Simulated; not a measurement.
Starting geometry of a relaxation of a model of amorphous In9Ga9Zn9O37Ba, as a machine-learned potential (CHGNet) left it. It is a model cell: composition and starting density were chosen by hand, and all elements were melted together.

```
CELL_PARAMETERS angstrom
      9.41791     0.00000     0.00000
      0.00000     9.41791     0.00000
      0.00000     0.00000     9.41791
ATOMIC_POSITIONS crystal
  In 0.20650 0.72708 0.13993
  In 0.06990 0.05257 0.93580
  In 0.25127 0.03736 0.27334
  In 0.41273 0.48349 0.32072
  In 0.84553 0.92547 0.67879
  In 0.34480 0.30153 0.02021
  In 0.04170 0.37944 0.29241
  In 0.08934 0.72025 0.45795
  In 0.33813 0.66794 0.80416
  Ga 0.74428 0.20037 0.44402
  Ga 0.06450 0.13233 0.53409
  Ga 0.50244 0.40383 0.69781
  Ga 0.00389 0.67141 0.80576
  Ga 0.87442 0.64968 0.13383
  Ga 0.31607 0.08271 0.73061
  Ga 0.96268 0.35758 0.97478
  Ga 0.68173 0.17112 0.85998
  Ga 0.58323 0.11824 0.20929
  Zn 0.45969 0.93758 0.94682
  Zn 0.42314 0.20811 0.48468
  Zn 0.68713 0.63743 0.81136
  Zn 0.74491 0.56761 0.41872
  Zn 0.60070 0.76272 0.15924
  Zn 0.86069 0.37206 0.66202
  Zn 0.17540 0.40533 0.67485
  Zn 0.91791 0.98319 0.26642
  Zn 0.65233 0.42757 0.04923
  O  0.85574 0.14308 0.59872
  O  0.45583 0.47090 0.10724
  O  0.98726 0.45836 0.80698
  O  0.10100 0.93921 0.13004
  O  0.98250 0.91774 0.48879
  O  0.77968 0.15233 0.25513
  O  0.38127 0.40551 0.52714
  O  0.12928 0.15871 0.73089
  O  0.30268 0.09350 0.94320
  O  0.37983 0.74194 0.00658
  O  0.05677 0.14867 0.32943
  O  0.67975 0.37611 0.80802
  O  0.80552 0.82024 0.20487
  O  0.26174 0.81839 0.34426
  O  0.71146 0.38524 0.50847
  O  0.83815 0.69079 0.68109
  O  0.57339 0.64296 0.33938
  O  0.58251 0.21765 0.02931
  O  0.70329 0.64005 0.01229
  O  0.26999 0.06903 0.51393
  O  0.58074 0.09082 0.42456
  O  0.88084 0.18242 0.92554
  O  0.48248 0.19680 0.70681
  O  0.52413 0.61064 0.69085
  O  0.66967 0.97962 0.81491
  O  0.15603 0.64405 0.66428
  O  0.39041 0.21680 0.25103
  O  0.12358 0.31154 0.08023
  O  0.03502 0.65050 0.01256
  O  0.49839 0.94654 0.16045
  O  0.19829 0.54994 0.29554
  O  0.85914 0.43477 0.12857
  O  0.00999 0.87373 0.81808
  O  0.04466 0.35045 0.52384
  O  0.37020 0.89136 0.75272
  O  0.93323 0.59565 0.34519
  O  0.32908 0.43244 0.81964
  Ba 0.49374 0.84573 0.51075
```

Method: PBE, scalar-relativistic without spin-orbit coupling (plane waves to 420 eV, PAW). Sampling: the zone centre alone; Fermi-Dirac width 0.02 eV; no spin polarisation. The cell may change its shape at fixed volume.

Cut-offs for bonds: In-In 3.12 Å, In-Ga 2.90 Å, In-Zn 2.90 Å, In-O 2.66 Å, In-Ba 3.93 Å, Ga-Ga 2.68 Å, Ga-Zn 2.68 Å, Ga-O 2.32 Å, Ga-Ba 3.71 Å, Zn-Zn 2.68 Å, Zn-O 2.50 Å, Zn-Ba 3.71 Å, O-O 1.58 Å, O-Ba 3.37 Å, Ba-Ba 4.73 Å. Two cations that share two anions don't count as bonded, nor two that share one unless they lie closer than In-In 3.04 Å, In-Ga 2.82 Å, In-Zn 2.82 Å, In-Ba 3.82 Å, Ga-Ga 2.61 Å, Ga-Zn 2.61 Å, Ga-Ba 3.61 Å, Zn-Zn 2.61 Å, Zn-Ba 3.61 Å, Ba-Ba 4.60 Å.

Problem. What does the relaxation do?

Solution. The energy falls by 13 meV/atom in 28 steps, and the largest force component goes from 0.33 to 0.011 eV/Å. The run converged. Stress components of up to 2.4 GPa stay. Mean coordination at one set of cut-offs (metal atoms count anions alone where O, N, F or Cl are present): In 5.22 to 5.11, Ga 4.78 to 4.89, Zn 4.67 to 4.44, O 3.73 to 3.73, Ba 6.00 to 8.00.

Problem. Which 12 atoms move most, and how (Å, apart from the cell's own change and a common shift)?

Solution. 
```json
[
 {"atom": "Zn21", "dx": "-0.11", "dy": "0.79", "dz": "0.03"},
 {"atom": "O58", "dx": "0.38", "dy": "-0.39", "dz": "-0.50"},
 {"atom": "Zn19", "dx": "-0.51", "dy": "-0.11", "dz": "0.37"},
 {"atom": "Zn22", "dx": "0.35", "dy": "0.31", "dz": "0.26"},
 {"atom": "O52", "dx": "0.10", "dy": "-0.25", "dz": "-0.40"},
 {"atom": "O29", "dx": "0.36", "dy": "-0.24", "dz": "0.19"},
 {"atom": "In4", "dx": "0.32", "dy": "0.24", "dz": "0.08"},
 {"atom": "O44", "dx": "0.26", "dy": "0.22", "dz": "0.18"},
 {"atom": "Zn24", "dx": "-0.35", "dy": "-0.05", "dz": "0.12"},
 {"atom": "O61", "dx": "0.34", "dy": "0.02", "dz": "-0.14"},
 {"atom": "O37", "dx": "-0.28", "dy": "-0.17", "dz": "0.11"},
 {"atom": "Ga17", "dx": "-0.23", "dy": "-0.24", "dz": "-0.07"}
]
```
